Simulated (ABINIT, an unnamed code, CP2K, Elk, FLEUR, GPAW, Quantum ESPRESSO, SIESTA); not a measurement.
# CsPbBr₃ (P1, 5 atoms in the cell) computed with different codes at matched settings

Self-consistent single point, at a second geometry (atoms moved at random). First geometry:

```
CELL_PARAMETERS angstrom
      5.87000     0.00000     0.00000
      0.00000     5.87000     0.00000
      0.00000     0.00000     5.87000
ATOMIC_POSITIONS crystal
  Cs 0.00000 0.00000 0.00000
  Pb 0.50000 0.50000 0.50000
  Br 0.50000 0.00000 0.50000
  Br 0.00000 0.50000 0.50000
  Br 0.50000 0.50000 0.00000
```

Second geometry:
```xyz
5
Lattice="5.8700 0.0000 0.0000 0.0000 5.8700 0.0000 0.0000 0.0000 5.8700" Properties=species:S:1:pos:R:3 pbc="T T T"
Cs     0.0339    -0.0387    -0.0668
Pb     2.9293     2.9008     2.9325
Br     2.8980    -0.0138     2.9453
Br    -0.0210     2.9621     2.9251
Br     2.9648     2.9945     0.0689
```

Shared settings, as the unnamed code writes them: kpoints.mp_grid.grid = 3 3 3; scf.occupations.method = fermi_dirac; scf.occupations.width = 0.01 eV. Potentials and cutoffs stand in the table.

```json
[
 {"code": "Elk", "model": "PBE, all-electron FP-LAPW, Elk's shipped species files, APW+lo basis with extra local orbitals", "ΔF from the first geometry (meV/atom)": "2.5", "pressure (GPa)": "–", "largest force (eV/Å)": "0.230", "gap on the mesh (eV)": "3.912", "cutoff": "rgkmax 8"},
 {"code": "CP2K", "model": "PBE, GPW, DZVP-MOLOPT-SR-GTH basis, GTH-PBE potentials (GTH_POTENTIALS)", "ΔF from the first geometry (meV/atom)": "2.5", "pressure (GPa)": "1.31", "largest force (eV/Å)": "0.249", "gap on the mesh (eV)": "4.024", "cutoff": "grid 500 Ry"},
 {"code": "FLEUR", "model": "PBE, all-electron FLAPW (FLEUR), scalar-relativistic valence", "ΔF from the first geometry (meV/atom)": "2.5", "pressure (GPa)": "–", "largest force (eV/Å)": "–", "gap on the mesh (eV)": "3.942", "cutoff": "Kmax 3.9 1/bohr"},
 {"code": "unnamed code", "model": "PBE, default PAW files", "ΔF from the first geometry (meV/atom)": "2.4", "pressure (GPa)": "1.18", "largest force (eV/Å)": "0.243", "gap on the mesh (eV)": "3.909", "cutoff": "420 eV"},
 {"code": "SIESTA", "model": "GGA PBE, numerical atomic orbitals DZP, PseudoDojo PBE standard norm-conserving potentials (rewritten from UPF to PSML)", "ΔF from the first geometry (meV/atom)": "3.0", "pressure (GPa)": "0.58", "largest force (eV/Å)": "0.298", "gap on the mesh (eV)": "3.956", "cutoff": "grid 350 Ry"},
 {"code": "Quantum ESPRESSO", "model": "PBE, PseudoDojo standard norm-conserving (PBE) pseudopotentials", "ΔF from the first geometry (meV/atom)": "2.4", "pressure (GPa)": "1.15", "largest force (eV/Å)": "0.245", "gap on the mesh (eV)": "3.913", "cutoff": "65 Ry"},
 {"code": "ABINIT", "model": "PBE, PAW (JTH v2.0 PBE PAW)", "ΔF from the first geometry (meV/atom)": "2.4", "pressure (GPa)": "1.11", "largest force (eV/Å)": "0.244", "gap on the mesh (eV)": "3.913", "cutoff": "21 Ha"},
 {"code": "GPAW", "model": "PBE, GPAW PAW datasets PBE (gpaw-data 1.0.1)", "ΔF from the first geometry (meV/atom)": "2.4", "pressure (GPa)": "1.13", "largest force (eV/Å)": "0.236", "gap on the mesh (eV)": "3.873", "cutoff": "550 eV"}
]
```

Size of the force on each atom (eV/Å): Sizes of forces hide their directions.

```csv
code,Cs1,Pb2,Br3,Br4,Br5
Elk,0.016,0.179,0.025,0.063,0.230
CP2K,0.021,0.188,0.027,0.067,0.249
unnamed code,0.016,0.193,0.027,0.065,0.243
SIESTA,0.031,0.248,0.030,0.074,0.298
Quantum ESPRESSO,0.016,0.194,0.027,0.066,0.245
ABINIT,0.018,0.193,0.026,0.065,0.244
GPAW,0.016,0.186,0.026,0.064,0.236
```

A dash marks a value that a program does not give, or that is left out as unsure.

Gaps are read on the mesh. This Γ-centred 3 × 3 × 3 mesh misses the R point (½, ½, ½), where cubic CsPbBr₃ has its band edges, so the gaps printed here lie far above the material's PBE gap and only serve to compare the codes.

On the unnamed code's run: spin-orbit coupling is off.

The spread over the programs that give each value: ΔF from the first geometry within 0.6 meV/atom; pressure within 0.73 GPa; largest force within 0.068 eV/Å; gap on the mesh within 0.151 eV.

CP2K and SIESTA use small atom-centred bases, whose incompleteness enters pressures, forces and empty levels differently from a plane-wave cutoff. Elk and FLEUR treat all electrons, but the usual bases taken here (sphere radii, linearisation, local orbitals, empty states) were not tested for convergence, so the values are no reference for the others. The unnamed code's pressure is given at a fixed set of plane waves, as the other plane-wave codes print theirs.

The starting cell has typed, rounded lattice constants, without a prior relaxation at this level. For this run, on top of that: atoms moved at random.

Keys are those of the unnamed code.
